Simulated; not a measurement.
Take AlAs in the zinc blende structure (space group F-43m, No. 216) as the base.

```xyz
2
Lattice="0.0000 2.8371 2.8371 2.8371 0.0000 2.8371 2.8371 2.8371 0.0000" Properties=species:S:1:pos:R:3 pbc="T T T"
As     4.2557     4.2557     4.2557
Al     0.0000     0.0000     0.0000
```

Levels (PAW, earlier PAW set): PBEsol (420 eV, without spin-orbit coupling); PBEsol+SOC (420 eV, spin-orbit coupling included).

The geometry is relaxed with PBEsol.

| Property | Result |
|---|---|
| PBEsol lowest conduction level above the VBM at special points | X 1.34 eV; Γ 1.91 eV; L 2.06 eV; U 2.16 eV |
| PBEsol gap character | indirect, Γ → X |
| PBEsol valence-band top at Γ | 0.00, 0.00, 0.00 eV |

### Question
Predict the lowest conduction level above the VBM at special points, gap character, valence-band top at Γ and hole mass from PBEsol+SOC.

### Answer
The lowest conduction level above the VBM at special points becomes X 1.25 eV; Γ 1.81 eV; L 1.96 eV; U 2.05 eV (PBEsol: X 1.34 eV; Γ 1.91 eV; L 2.06 eV; U 2.16 eV); the gap character is still indirect, Γ → X; the valence-band top at Γ (three highest Kramers pairs, from the VBM) goes from 0.00, 0.00, 0.00 eV to 0.00, 0.00, -0.30 eV; the hole mass (degenerate bands, along [100]) comes out as 0.14, 0.46 mₑ (at Γ). The threefold valence maximum splits by Δso ≈ 0.30 eV.

Single points use the geometry relaxed with PBEsol. Differences between runs with and without spin-orbit coupling are approximate. Effective masses come from finite differences of ±0.01 Å⁻¹. No phonon test of stability was made.
